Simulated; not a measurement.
Consider the following.

End structure of a constructed model of the (111) surface of fcc Ni (ferromagnetic in the bulk), a pseudomorphic layer of Fe in the host's stacking (bottom of the slab: a bare face, its two planes held):

```xyz
7
Lattice="2.4886 0.0000 0.0000 -1.2443 2.1552 0.0000 0.0000 0.0000 28.5000" Properties=species:S:1:pos:R:3 pbc="T T T"
Ni     0.0000     1.4368     8.0391
Ni     1.2443     0.7184    10.0710
Ni     0.0000     0.0000    12.0993
Ni     0.0000     1.4368    14.1305
Ni     1.2443     0.7184    16.1579
Ni     0.0000     0.0000    18.2356
Fe     0.0000     1.4368    20.2612
```

Set-up: 7 atoms, 12.4 Å thick at the start; mesh 17x17x1; 0.1 eV smearing; dipole correction on; 2 atoms held, the rest relaxed; start symmetry kept, larger cells not searched; spin-polarised, the Fe moment started against those of Ni, ending with Fe (2.6 μB) and the Ni layer under it (0.6 μB) antiparallel to the other five Ni layers, so that the moments nearly cancel to about 0.1 μB a cell, an order that need not be the lowest; orders that need a larger cell were not tried, no spin-orbit, no U. In PBE it lies 0.05 eV a 1x1 cell over the lowest computed structure of the same composition (a pseudomorphic layer of Fe in the other hollow).

Task: What work function of the top face does PBE run with an electronic-structure code give?

Result: 5.02 eV
